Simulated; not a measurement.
## Step by step: energy of the reaction between neutral defects in BP (zinc blende, F-43m)

This concerns the energy of the reaction between neutral defects in BP (zinc blende, F-43m). Reaction: cell B + B (R-3m) → cell A. A negative value means that the right-hand side lies lower.

A: a supercell of 64 sites of BP (zinc blende, F-43m) with Be off the lattice sites (4 P at 2.08 Å and 6 B at 2.28 Å); spin state with PBE: run without spin.

B: a supercell of 64 sites of BP (zinc blende, F-43m) with Be on a B site (4 P at 2.04 Å); an odd number of electrons; spin state with PBE: no moments.

Method: PAW, neutral cells at 0 K with nuclei at rest, on structures from PBE. The program runs with its default PAW set. Other levels take these structures. The lattices are those relaxed with PBE, so at other levels the solids can be strained, which adds to the spread. Larger cells are relaxed from a start prepared with the learned potential CHGNet, on a coarser mesh till forces fall under 0.03 eV/Å, which some starts already meet. A dispersion term (D3(BJ), or D4 for r2SCAN) was computed beside these levels and is taken off wherever the name lacks it. The PAW files were made for PBE and serve at the other functionals too. Space groups of crystals are read within 0.01 Å. Cell A has symmetry P-43m within 0.02 Å and got no random move, so less symmetric positions, which may lie lower, weren't tried.

Total energies of the cells in eV, at zero smearing width. They compare only within one column; the weights balance every element.

| cell | atoms | weight | PBE | PBEsol |
|---|---|---|---|---|
| A: BP:Be_i | 65 | +1 | -29285.87393 | -28680.24292 |
| B: BP:Be_B | 64 | −1 | -29133.89014 | -28531.18424 |
| B (R-3m) | 12 | −1/12 | -1870.97243 | -1832.00846 |

PBE: (-29285.87393) − (-29133.89014) − 1/12 × (-1870.97243) = 3.931 eV.

PBEsol: (-28680.24292) − (-28531.18424) − 1/12 × (-1832.00846) = 3.609 eV.

What follows from the PBE value: Per mole of the reaction as written, 3.931 eV × 96.485 = 379.3 kJ.
